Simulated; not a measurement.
Li2S (antifluorite), {100} plane, cut in the gap of 1.43 Å between LiLi and S layers, slip along 1/2<110>. One fault in a tilted cell, atoms relaxed along the normal alone, height held. The relaxation kept the symmetry of its start, so a lower minimum of less symmetry isn't excluded. Γ-centred 7×7×2 mesh, Fermi-Dirac smearing of 0.05 eV. On the geometry relaxed with PBE (plane waves, PAW), PBE's highest fault energy of the shifts 1/6, 1/3, 1/2 and 2/3 is 0.92 J/m². Spin-orbit coupling is left out.

Task: What does r2SCAN give on the same geometry, and which way does PBE differ? What does the single point cost against one with a GGA (PBEsol)?

Result: 0.96 J/m²: PBE lies below it by 5 %. The others differ from it by -11 % (LDA), -9 % (PBEsol). A single point costs under twice PBEsol's. r2SCAN is a yardstick, not the exact value, and runs at PBE's lattice, where the bulk stands at -2.9 GPa in LDA, -1.1 GPa in PBEsol, -0.3 GPa in r2SCAN.
